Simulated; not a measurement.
## TiS2: pressure series

Take TiS2 in the CdI2 type structure (space group P-3m1, No. 164; a = 3.410 Å, c = 5.741 Å; layered, stacked along the Cartesian z axis) as the base.

Cell and atoms are relaxed at each pressure.

The values are results of r2SCAN+rVV10 (plane waves to 500 eV, PAW, spin-orbit coupling left out), not measurements.

Candidates:
(a) pressure 60 GPa
(b) pressure 4.2 GPa
(c) pressure 1.8 GPa

Base values:

| Quantity | Value |
|---|---|
| c/a ratio | 1.684 |

Order them by c/a ratio, highest first.

(c) pressure 1.8 GPa (1.644), (a) pressure 60 GPa (1.628), (b) pressure 4.2 GPa (1.616)

Load acts through the strain it causes; cell and atoms are relaxed under it. Whether these cells are dynamically stable was not tested. No other phases were tried under pressure. All final runs are without spin polarisation.

The program is a first-principles code.
